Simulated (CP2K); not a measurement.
Input and output of a self-consistent single point for the (100) slab of MgH2 (cut from a parent of space group no. 136; 6 atoms in the cell) (CP2K).

Method of the run: PBE, GPW, DZVP-MOLOPT-SR-GTH basis, GTH-PBE potentials (GTH_POTENTIALS) (CP2K).

The change in words: vacuum of 6 angstrom (first run: 14 Å); SURFACE_DIPOLE_CORRECTION: default → T. Reference geometry:
```xyz
6
Lattice="4.5336 0.0000 0.0000 0.0000 3.0291 0.0000 0.0000 0.0000 18.0440" Properties=species:S:1:pos:R:3 pbc="T T T"
Mg     0.0000     0.0000    10.1554
Mg     2.2668     1.5145     7.8886
H      1.3782     0.0000     7.0000
H      0.8886     1.5145     9.2668
H      3.6450     1.5145    11.0440
H      3.1554     0.0000     8.7772
```

Reference input (self-consistent single point, DFT PBE, GPW, DZVP-MOLOPT-SR-GTH basis, GTH-PBE potentials (GTH_POTENTIALS)): CUTOFF = 1000 Ry; REL_CUTOFF = 60 Ry; SMEAR/METHOD = FERMI_DIRAC; ELECTRONIC_TEMPERATURE = 116.05 K; KPOINTS/SCHEME = MONKHORST-PACK 3 4 1; GAMMA_CENTERED = T; XC_FUNCTIONAL = PBE; Mg/BASIS_SET = DZVP-MOLOPT-SR-GTH-q10; Mg/POTENTIAL = GTH-PBE-q10; H/BASIS_SET = DZVP-MOLOPT-SR-GTH-q1; H/POTENTIAL = GTH-PBE-q1; METHOD = GPW. This run's input differs from it in these lines:

```diff
@@ -11,2 +11,4 @@
     POTENTIAL_FILE_NAME GTH_POTENTIALS
+    SURFACE_DIPOLE_CORRECTION T
+    SURF_DIP_DIR Z
     &QS
@@ -64,3 +66,3 @@
     &CELL
-      ABC 4.53356000 3.02906000 18.04398500
+      ABC 4.53356000 3.02906000 10.04398200
       ALPHA_BETA_GAMMA 90.00000000 90.00000000 90.00000000
@@ -70,8 +72,8 @@
       SCALED
-      Mg       0.00000000     0.00000000     0.56281300
-      Mg       0.50000000     0.50000000     0.43718700
-      H        0.30400000     0.00000000     0.38794100
-      H        0.19600000     0.50000000     0.51356700
-      H        0.80400000     0.50000000     0.61205900
-      H        0.69600000     0.00000000     0.48643300
+      Mg       0.00000000     0.00000000     0.61284300
+      Mg       0.50000000     0.50000000     0.38715700
+      H        0.30400000     0.00000000     0.29868600
+      H        0.19600000     0.50000000     0.52437300
+      H        0.80400000     0.50000000     0.70131400
+      H        0.69600000     0.00000000     0.47562700
     &END COORD
```

Output (repeated stretches shortened):

```
 SCF WAVEFUNCTION OPTIMIZATION

  Step     Update method      Time    Convergence         Total energy    Change

 *******************************************************************************
 *   ___                                                                       *
 *  /   \                                                                      *
 * [ABORT]                                                                     *
 *  \___/       Dipole correction needs more vacuum space above the surface    *
 *    |                                                                        *
   [... lines left out ...]
 * / \                                                    surface_dipole.F:207 *
 *******************************************************************************

 ===== Routine Calling Stack =====

            9 calc_dipsurf_potential
            8 qs_ks_build_kohn_sham_matrix
            7 rebuild_ks_matrix
            6 qs_ks_update_qs_env
            5 scf_env_do_scf_inner_loop
            4 scf_env_do_scf
            3 qs_energies
            2 qs_forces
            1 CP2K
Abort(1) on node 0 (rank 0 in comm 0): application called MPI_Abort(MPI_COMM_WORLD, 1) - process 0
```

The program stopped with an error. 

The starting cell has typed, rounded lattice constants, without a prior relaxation at this level. The slab is cut from that crystal, and its faces are unrelaxed. Its lattice was rescaled by up to half a per cent. Values carry the incompleteness of an atom-centred basis.
